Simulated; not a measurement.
Start of a relaxation of (Al,Si)(P,Si) alloy cell AlPSi2 (zinc blende start), prepared with a machine-learned potential:

```xyz
32
Lattice="-5.5945 5.4969 5.4904 5.5930 -5.4653 5.4574 5.5966 5.4674 -5.4588" Properties=species:S:1:pos:R:3 pbc="T T T"
Si     5.5523     2.7485    -2.7283
Si     5.5997     0.0326    -0.0111
Si     5.5985    -2.7643     2.7299
Al     2.8358     5.5080    -2.7475
Si    -0.0182     0.0039     0.0287
Al     2.7911     2.6946     0.0182
Al     2.7918     0.0475     2.7305
Si     5.6079     2.7150     2.7397
Al     2.7979    -2.7746     5.4593
Si    -0.0147     5.4843    -0.0159
Si     0.0081     2.7403     2.7436
Al     2.8331     5.5118     2.7759
Si     0.0074     0.0487     5.4770
Al     2.8331     2.7331     5.5071
Al    -2.8073     5.5330     2.7664
Al    -2.7717     2.7310     5.4649
Si     1.2885    -1.3514     4.1025
P      6.9173     1.3634     1.3659
Si     1.3172     4.1056    -1.3782
P     -1.2931     1.3740     4.0854
P      1.2826     1.3635     1.3814
Si     4.3008     4.1065     1.3806
P      4.2695     1.3918     4.1026
Si    -4.3024     4.1195     4.1263
Si    -1.3195     4.1194     1.3720
Si     1.2812     6.8553     1.3843
Si     1.3234     4.1198     4.1331
P      4.3016    -4.1108     4.1210
P      1.3208     1.4011     6.8443
P      4.2465     4.1120    -4.0881
P      4.2667     1.3840    -1.3651
Si     4.2957    -1.3595     1.3605
```

Computed with PBE (plane waves to 420 eV, PAW). Spin–orbit coupling is left out. Its k-point mesh 3×3×3, Fermi–Dirac width 0.01 eV.

Held fixed: nothing of the cell; free forces relaxed under 0.03 eV/Å.

Problem. What does it relax into, and how much energy is released?

Solution. The energy falls by 0.419 eV, and the end has space group P1.

```xyz
32
Lattice="-5.5698 5.4619 5.4887 5.5696 -5.4661 5.4926 5.5713 5.4675 -5.4928" Properties=species:S:1:pos:R:3 pbc="T T T"
Si     5.5788     2.7581    -2.7443
Si     5.5705    -0.0089    -0.0034
Si     5.5692    -2.7262     2.7413
Al     2.7820     5.4679    -2.7512
Si     0.0112    -0.0238    -0.0001
Al     2.7704     2.7195     0.0125
Al     2.7850     0.0134     2.7473
Si     5.5738     2.7437     2.7427
Al     2.7655    -2.7513     5.4855
Si    -0.0014     5.4403    -0.0164
Si     0.0043     2.7534     2.7435
Al     2.7914     5.4809     2.7577
Si     0.0015    -0.0129     5.5011
Al     2.7923     2.7299     5.5049
Al    -2.7861     5.4823     2.7484
Al    -2.7569     2.7134     5.4654
Si     1.3441    -1.3438     4.1186
P      6.9026     1.3551     1.3636
Si     1.3579     4.0730    -1.3887
P     -1.3023     1.3537     4.0861
P      1.3080     1.3505     1.3839
Si     4.2054     4.0942     1.3878
P      4.2373     1.3737     4.1196
Si    -4.1981     4.0903     4.1140
Si    -1.3815     4.0872     1.3588
Si     1.3329     6.8385     1.3489
Si     1.3815     4.1006     4.1343
P      4.2459    -4.1172     4.1439
P      1.3304     1.3712     6.8734
P      4.2112     4.1197    -4.1107
P      4.2210     1.3927    -1.3656
Si     4.2052    -1.3593     1.3598
```
